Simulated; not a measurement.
```yaml
crystal:
  lattice:
    - [-5.55053, 5.55135, 5.55130]
    - [5.55069, -5.55134, 5.55144]
    - [5.55068, 5.55149, -5.55128]
  atoms:
    - { symbol: Zn, position: [0.00032, 0.25894, 0.75741] }
    - { symbol: Zn, position: [0.00033, 0.50750, 0.50892] }
    - { symbol: Zn, position: [0.00033, 0.75897, 0.25749] }
    - { symbol: Zn, position: [0.25176, 0.99301, 0.74297] }
    - { symbol: Zn, position: [0.00035, 0.00752, 0.00892] }
    - { symbol: Zn, position: [0.25812, 0.25232, 0.50224] }
    - { symbol: Zn, position: [0.25178, 0.49304, 0.24297] }
    - { symbol: Zn, position: [0.50031, 0.74820, 0.75595] }
    - { symbol: Zn, position: [0.25807, 0.75229, 0.00229] }
    - { symbol: Zn, position: [0.50035, 0.00600, 0.49817] }
    - { symbol: Zn, position: [0.50032, 0.24814, 0.25590] }
    - { symbol: Zn, position: [0.74252, 0.49457, 0.74450] }
    - { symbol: Zn, position: [0.50032, 0.50596, 0.99813] }
    - { symbol: Zn, position: [0.74881, 0.74147, 0.49147] }
    - { symbol: Zn, position: [0.74252, 0.99451, 0.24448] }
    - { symbol: Zn, position: [0.74882, 0.24152, 0.99146] }
    - { symbol: S, position: [0.25300, 0.50291, 0.00018] }
    - { symbol: S, position: [0.25300, 0.75025, 0.75293] }
    - { symbol: S, position: [0.25302, 0.00297, 0.50021] }
    - { symbol: Se, position: [0.50031, 0.25060, 0.00054] }
    - { symbol: S, position: [0.25304, 0.25028, 0.25290] }
    - { symbol: S, position: [0.50030, 0.50024, 0.75020] }
    - { symbol: Se, position: [0.50031, 0.75061, 0.50058] }
    - { symbol: S, position: [0.74762, 0.99755, 0.00022] }
    - { symbol: S, position: [0.50031, 0.00023, 0.25021] }
    - { symbol: S, position: [0.74763, 0.25027, 0.74750] }
    - { symbol: S, position: [0.74761, 0.49751, 0.50020] }
    - { symbol: Se, position: [0.00030, 0.74991, 0.99987] }
    - { symbol: S, position: [0.74759, 0.75023, 0.24750] }
    - { symbol: Se, position: [0.00027, 0.00022, 0.75017] }
    - { symbol: Se, position: [0.00032, 0.24989, 0.49983] }
    - { symbol: Se, position: [0.00029, 0.50024, 0.25019] }
```

The mixing enthalpy is taken against the end members in the zinc blende type, relaxed in the same cell and mesh.

Levels used, each named beside its values: PBE (plane waves to 420 eV, PAW); PBE with spin-orbit coupling (plane waves to 420 eV, PAW). Geometries and values that name no level are of the first. Values not marked SOC have no spin–orbit coupling; PBE gaps are too small against experiment. Its k-point mesh 3×3×3, Fermi–Dirac width 0.01 eV.

Problem. Give the composition and order of this alloy cell, and its volume, bond lengths, mixing enthalpy and gap.

Solution. A 32-atom cell of Zn(S,Se) started in the zinc blende structure, site fractions S 0.625, Se 0.375, short-range order -0.24 among the nearest mixed sites of the first mixed sublattice (0 is random, a negative value favours unlike neighbours), space group P-4m2 at the end, an ordered arrangement, relaxed from a slightly distorted start in P1 with no symmetry to hold it.
The volume per atom comes out as 21.38 Å³. The S–Zn bonds (within 1.22 times the sum of covalent radii) is 2.372 Å on average, from 2.366 to 2.375 (40), the Se–Zn bonds (within 1.22 times the sum of covalent radii) is 2.459 Å on average, from 2.449 to 2.465 (24) and the mixing enthalpy per site of the mixed sublattice is 18 meV. The departure of the mean lattice parameter from Vegard's line comes out as under 0.15 %, inside the noise of the relaxations. The PBE gap over the mesh and listed points off it is 1.59 eV. The PBE+SOC gap over the mesh and listed points off it is 1.51 eV and the gap bowing from this cell (PBE) is 0.4 eV.
